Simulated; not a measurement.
Consider CuI in the zinc blende structure (space group F-43m, No. 216; a = 6.078 Å). Axes: x, y, z lie along the cube axes.

Level of theory: PBE, PAW, cutoff 420 eV, no spin-orbit coupling, earlier PAW set.

For the base:

| Property | Result |
|---|---|
| Valley order | Γ 1.10 eV; L along ⟨111⟩ 2.13 eV |
| Valence-band top at Γ | 0.00, 0.00, 0.00 eV |

Now apply this change: tensor shear ε_xy = +0.48 % (engineering shear γ = 0.0096); the atoms relax in the strained cell.

Q: How does this affect the valley order?

A: The valley order (the lowest conduction-band minima on the path, energy above the VBM, named in the base's zone) becomes Γ 1.09 eV; L along [1-11] 2.10 eV; L along [11-1] 2.16 eV (base: Γ 1.10 eV; L along ⟨111⟩ 2.13 eV).

Q: How does this affect the valence-band top at Γ?

A: The valence-band top at Γ (three highest levels, from the VBM) changes from 0.00, 0.00, 0.00 eV to 0.00, -0.01, -0.01 eV.

With I present, leaving out spin-orbit coupling can change the band edges. The levels and masses belong to the bands next to the band gap. Stability against distortions was not tested. All final runs are without spin polarisation.
